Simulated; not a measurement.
# PbI2 (R-3m, No. 166)

Computed with HSE06 (plane waves, PAW).

Numerical settings: plane-wave cutoff 460 eV, 6×6×6 k mesh, Fermi–Dirac smearing 0.01 eV, scalar-relativistic PAW data made under PBE.

Cell: relaxed with PBEsol: a = b = 4.541 Å, c = 21.446 Å, α = β = 90.00°, γ = 120.00°.

```
Property                       Result
--------  ---------------------------
band gap  3.00 eV (on the SCF k mesh)
Γ–Γ gap                       4.13 eV
```

Note: the cell comes from a level without a dispersion term, which matters for the spacing of layers, chains or molecules; cell and atoms aren't relaxed at this level (largest force component 0.06 eV/Å, pressure 1.2 GPa).

Spin–orbit coupling is not included; with these elements it can move the gap by several tenths of an eV or more.

The computed numbers hold no vibrational or temperature effects.
